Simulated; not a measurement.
Some atoms of an NVE trajectory of InAs (zinc blende), cell In32As32, started from the crystal, above the temperature where the real material decomposes or loses its volatile element at ambient pressure [in the run: it stayed crystalline; mean temperature 1090 K (target 1020 K); density 5.05 g/cm³, volume +12 % from the start crystal's, fixed after a short constant-pressure stage with the Γ point only, so no measure of thermal expansion; mean pressure -0.6 GPa against a target of 0]; time step 3.0 fs, velocity Verlet. Computed with PBE (plane waves, PAW). On the run's last frame a denser k-mesh moved the forces by 0.050 eV/Å rms, the static pressure by -0.56 GPa and the free energy by -48 meV/atom, which is about how far such values are converged.

```csv
atom,mass (u),x y z (Å),v (Å/fs),F (eV/Å)
As9,74.922,0.93286 1.38361 10.82822,0.000834 0.005433 -0.000889,0.4202 0.5987 1.0481
In22,114.818,-0.44885 9.57544 2.81664,0.001162 0.004039 0.005675,-1.2712 -1.0413 1.4920
In24,114.818,2.78922 9.18946 0.04919,-0.001097 -0.001760 -0.000598,1.0597 0.3416 -0.3854
In30,114.818,-0.41797 9.33482 9.46667,0.008070 -0.003003 -0.000933,-0.0890 -0.2651 0.0267
```

### Question
Give their positions one step later.

### Answer
x' = x + vΔt + FΔt²/(2m), with 1 eV/(Å·u) = 0.0096485 Å/fs².
```csv
atom,x' y' z' (Å)
As9,0.93561 1.40025 10.82616
In22,-0.44584 9.58716 2.83423
In24,2.78633 9.18431 0.04726
In30,-0.39380 9.32571 9.46389
```
